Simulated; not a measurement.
Step 4 of the relaxation of Ta vacancy + O interstitial in bcc Ta, charge 0: positions (Å) and forces (eV/Å). Level of theory: PBE, PAW (plane waves to 420 eV). 4×4×4 shifted k-points, no spin polarisation. The relaxation began from host sites. No random moves were made, so the site's symmetry is held. Other starts of this defect can end lower.

```
54
Lattice="9.9571 0.0000 0.0000 0.0000 9.9571 0.0000 0.0000 0.0000 9.9571" Properties=species:S:1:pos:R:3:forces:R:3 pbc="T T T"
Ta     1.5923     1.5490     1.5490   -0.0196   -0.0291   -0.0291
Ta    -0.0052     0.0000     3.3850    0.0083    0.0000    0.0291
Ta     1.6530     1.6739     4.9785    0.0197    0.0573    0.0000
Ta    -0.0052     0.0000     6.5720    0.0083    0.0000   -0.0291
Ta     1.5923     1.5490     8.4081   -0.0196   -0.0291    0.0291
Ta    -0.0052     3.3850     0.0000    0.0083    0.0291    0.0000
Ta     1.6530     4.9785     1.6739    0.0197    0.0000    0.0573
Ta    -0.0265     3.3028     3.3028    0.0115   -0.0298   -0.0298
Ta     1.6166     4.9785     4.9785    0.0130    0.0000    0.0000
Ta    -0.0265     3.3028     6.6542    0.0115   -0.0298    0.0298
Ta     1.6530     4.9785     8.2832    0.0197    0.0000   -0.0573
Ta    -0.0052     6.5720     0.0000    0.0083   -0.0291    0.0000
Ta     1.5923     8.4081     1.5490   -0.0196    0.0291   -0.0291
Ta    -0.0265     6.6542     3.3028    0.0115    0.0298   -0.0298
Ta     1.6530     8.2832     4.9785    0.0197   -0.0573    0.0000
Ta    -0.0265     6.6542     6.6542    0.0115    0.0298    0.0298
Ta     1.5923     8.4081     8.4081   -0.0196    0.0291    0.0291
Ta     3.6417     0.0000     0.0000    0.0346    0.0000    0.0000
Ta     5.0021     1.6951     1.6951    0.0256    0.0142    0.0142
Ta     3.3044     0.0000     3.3123   -0.0012    0.0000   -0.0140
Ta     4.9646     1.6509     4.9785    0.0079    0.0242    0.0000
Ta     3.3044     0.0000     6.6448   -0.0012    0.0000    0.0140
Ta     5.0021     1.6951     8.2620    0.0256    0.0142   -0.0142
Ta     3.3044     3.3123     0.0000   -0.0012   -0.0140    0.0000
Ta     4.9646     4.9785     1.6509    0.0079    0.0000    0.0242
Ta     3.2752     3.3076     3.3076   -0.0290    0.0014    0.0014
Ta     4.9331     4.9785     4.9785    0.0642    0.0000    0.0000
Ta     3.2752     3.3076     6.6495   -0.0290    0.0014   -0.0014
Ta     4.9646     4.9785     8.3062    0.0079    0.0000   -0.0242
Ta     3.3044     6.6448     0.0000   -0.0012    0.0140    0.0000
Ta     5.0021     8.2620     1.6951    0.0256   -0.0142    0.0142
Ta     3.2752     6.6495     3.3076   -0.0290   -0.0014    0.0014
Ta     4.9646     8.3062     4.9785    0.0079   -0.0242    0.0000
Ta     3.2752     6.6495     6.6495   -0.0290   -0.0014   -0.0014
Ta     5.0021     8.2620     8.2620    0.0256   -0.0142   -0.0142
Ta     6.6143     0.0000     0.0000   -0.2932    0.0000    0.0000
Ta     8.3563     1.6133     1.6133    0.0020   -0.0093   -0.0093
Ta     6.6623     0.0000     3.3100    0.0076    0.0000   -0.0015
Ta     8.2629     1.6686     4.9785   -0.0114    0.0387    0.0000
Ta     6.6623     0.0000     6.6471    0.0076    0.0000    0.0015
Ta     8.3563     1.6133     8.3438    0.0020   -0.0093    0.0093
Ta     6.6623     3.3100     0.0000    0.0076   -0.0015    0.0000
Ta     8.2629     4.9785     1.6686   -0.0114    0.0000    0.0387
Ta     6.6287     3.3139     3.3139    0.0124    0.0102    0.0102
Ta     8.2694     4.9785     4.9785    0.0897    0.0000    0.0000
Ta     6.6287     3.3139     6.6432    0.0124    0.0102   -0.0102
Ta     8.2629     4.9785     8.2885   -0.0114    0.0000   -0.0387
Ta     6.6623     6.6471     0.0000    0.0076    0.0015    0.0000
Ta     8.3563     8.3438     1.6133    0.0020    0.0093   -0.0093
Ta     6.6287     6.6432     3.3139    0.0124   -0.0102    0.0102
Ta     8.2629     8.2885     4.9785   -0.0114   -0.0387    0.0000
Ta     6.6287     6.6432     6.6432    0.0124   -0.0102   -0.0102
Ta     8.3563     8.3438     8.3438    0.0020    0.0093    0.0093
O      1.5235     0.0000     0.0000   -0.0420    0.0000    0.0000
```

The cell's energy here lies 0.011 eV above the relaxed end, reached after 6 steps.
